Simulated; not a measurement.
Lonsdaleite (hexagonal diamond, C) under load (space group P6_3/mmc), PBE, rigid bands. Condition of this run: hydrostatic pressure of 11 GPa (compression positive) (the target of the relaxation). Band gap 3.20 eV, N_c = 1.22e19 cm⁻³ and N_v = 1.95e19 cm⁻³ at 300 K, conductivity masses along x (a = (2.48, 0.00, 0.00) Å; b = (-1.24, 2.15, 0.00) Å; c = (0.00, 0.00, 4.13) Å) of 0.468 mₑ (electrons) and 0.469 mₑ (holes). Take k_BT = 0.02585 eV.

Q: What built-in voltage has an abrupt junction with N_A = 1e16 and N_D = 1e18 cm⁻³, all dopants ionised?

A: V_bi = E_g/e − (k_BT/e) ln(N_c N_v/(N_A N_D)) = 3.20 − 0.02585 × 10.08 = 2.94 V, for the computed gap.

Q: A film of it is 2 nm thick, with its normal along the direction named. Estimate the confinement energies in an infinite well.

A: ħ²π²/(2m t²) = 0.376 eV·nm²/(m/mₑ × t²) gives 201 meV for electrons and 200 meV for holes, so the gap would widen to about 3.60 eV. Finite barriers and nonparabolic bands lower this, and with several valleys or bands the heaviest mass along the normal sets the lowest level, not this average.

Q: Find the intrinsic carrier density and the intrinsic Fermi level.

A: n_i = √(N_c N_v) exp(−E_g/2k_BT) = 1.54e19 × exp(−61.89) = 2.0e-8 cm⁻³. The level lies (k_BT/2) ln(N_v/N_c) = 6 meV from mid-gap (positive towards the conduction band). Each 0.1 eV added to the gap lowers n_i by a factor of 6.9.

Rigid bands with the computed gap; masses take one relaxation time for all states. Spin-orbit coupling is left out. Geometry: cell and atoms relaxed with PBEsol.
